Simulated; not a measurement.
Worked example: self-consistent single point of Zn (P-3m1, 2 atoms in the cell) in the unnamed code.

Level of theory: PBE (plane waves, PAW; the unnamed code).

The change in words: lattice scaled by 0.98; basis.ecutwfc: 30.9 Ry → 18.4 Ry. Reference geometry:
```
CELL_PARAMETERS angstrom
      1.33665    -2.31515     0.00000
      1.33665     2.31515     0.00000
      0.00000     0.00000     4.97475
ATOMIC_POSITIONS crystal
  Zn 0.33333 0.66667 0.26005
  Zn 0.66667 0.33333 0.75000
```

Reference input (self-consistent single point, DFT, PBE, plane waves, default PAW files): basis.ecutwfc = 30.9 Ry; kpoints.mp_grid.grid = 14 14 7; hamiltonian.xc = pbe; hamiltonian.pseudopotentials = {kind: paw} (the program's default PAW files); scf.occupations.method = gaussian; scf.occupations.width = 0.0073 Ry. This run's input differs from it in these lines:

Unnamed-code input:
```diff
@@ -2,5 +2,5 @@
   lattice:
-    - [1.336650, -2.315146, 0.000000]
-    - [1.336650, 2.315146, 0.000000]
-    - [0.000000, 0.000000, 4.974750]
+    - [1.309917, -2.268843, 0.000000]
+    - [1.309917, 2.268843, 0.000000]
+    - [0.000000, 0.000000, 4.875255]
   atoms:
@@ -9,3 +9,3 @@
 basis:
-  ecutwfc: 30.9 Ry
+  ecutwfc: 18.4 Ry
 kpoints:
```

The program printed (abridged):

```
SCF iter   1: F=—  HF=-6636.025737 eV  |F-HF|=—  |Δ(HF+E_count)|=         —  Δρ=2.17e-2  dr2=5.88e-2  ethr=1.77e-3  ⟨swp⟩=3.7  Hψ=10036  notcnv=0
all-band conjugate gradients solve this SCF's bands
preconditioner: auto → none
SCF iter   2: F=—  HF=-6635.741176 eV  |F-HF|=—  |Δ(HF+E_count)|=   2.85e-1  Δρ=3.15e-2  dr2=1.58e-1  ethr=2.45e-4  ⟨swp⟩=2.0  Hψ=5757  notcnv=0  defer=3
   [... lines left out ...]
SCF iter   4: F=—  HF=-6635.728946 eV  |F-HF|=—  |Δ(HF+E_count)|=   1.08e-3  Δρ=4.54e-4  dr2=4.14e-5  ethr=7.91e-6  ⟨swp⟩=2.0  Hψ=4044  notcnv=0  defer=4
SCF iter   5: F=—  HF=-6635.729051 eV  |F-HF|=—  |Δ(HF+E_count)|=   1.05e-4  Δρ=2.83e-4  dr2=5.27e-5  ethr=1.73e-7  ⟨swp⟩=2.0  Hψ=3974  notcnv=0  defer=4
SCF iter   6: F=—  HF=-6635.729037 eV  |F-HF|=—  |Δ(HF+E_count)|=   1.41e-5  Δρ=1.07e-4  dr2=1.81e-6  ethr=1.73e-7  ⟨swp⟩=2.6  Hψ=3908  notcnv=0  defer=4
SCF iter   7: F=-6635.729036 eV  HF=-6635.729036 eV  |F-HF|=2.30e-9  |Δ(HF+E_count)|=   4.25e-7  Δρ=6.46e-6  dr2=8.32e-9  ethr=4.17e-10  ⟨swp⟩=3.0  Hψ=9108  notcnv=0
SCF 1 converged in 7 iterations: F = -6635.729036 eV  dr2 = 8.32e-9
Free energy (F): -6635.729036 eV
Internal energy: -6635.726866 eV  (E = F + TS)
E sigma→0 (E₀):  -6635.727951 eV
Entropy (-TS):   -0.002170 eV (-1.085 meV/atom)
Fermi energy:    11.684566 eV
--- Forces (eV/Å), atoms counted from 1 ---
  atom   1  Zn    -0.00000000    -0.00000000    -0.23667622
  atom   2  Zn     0.00000000     0.00000000     0.23667622
--- Stress (GPa, compression-positive) ---
        8.194371       0.000000       0.000000
        0.000000       8.194371       0.000000
        0.000000       0.000000       8.999424
  P = ⅓ Tr σ = 8.4627 GPa (84.627 kbar)
  The stress holds the Pulay correction. Without it, at fixed plane waves, as pw.x and ABINIT print it: P = -76.3881 GPa
```

The run converged in 7 iterations. Against the reference run the free energy rises by 1.16 eV/atom, the pressure goes from -1.07 to 8.46 GPa and the largest force goes from 0.105 to 0.237 eV/Å.

The starting cell has typed, rounded lattice constants, without a prior relaxation at this level. Its lattice was rescaled by up to half a per cent. One atom was moved a little off its site on purpose. For this run, on top of that: lattice scaled by 0.98. The unnamed code's pressure includes its estimate of the finite-basis (Pulay) stress. Without the estimate this run gives -76.39 GPa. The cutoff of 18.4 Ry lies below the one recommended for these files, so the differences from the reference run mix compression with basis error. Nearly all of the rise in energy is basis error, and the pressure and forces aren't converged with the cutoff either.
